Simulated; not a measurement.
Start from AlSb in the zinc blende structure (space group F-43m, No. 216; a = 6.226 Å). Axes: x, y, z lie along the cube axes.

All numbers come from Kohn–Sham DFT with the PBE functional, run with PAW and 420 eV plane waves, no SOC.

A first run, uniaxial strain ε_yy = −1.06 %, gives secant values C11 ≈ 77 GPa and C12 ≈ 37 GPa from its stress. A second run applies isotropic strain −2.07 %.

Question: What does linear elasticity predict for the bulk modulus −ΔP/(ΔV/V₀) in the second run, and what does the run give?

Answer: Linear elasticity: (C11 + 2 C12)/3 = 50 GPa. The run gives 58 GPa; any difference comes from nonlinear terms at these strains and numerical noise.

Stability against distortions was not tested.
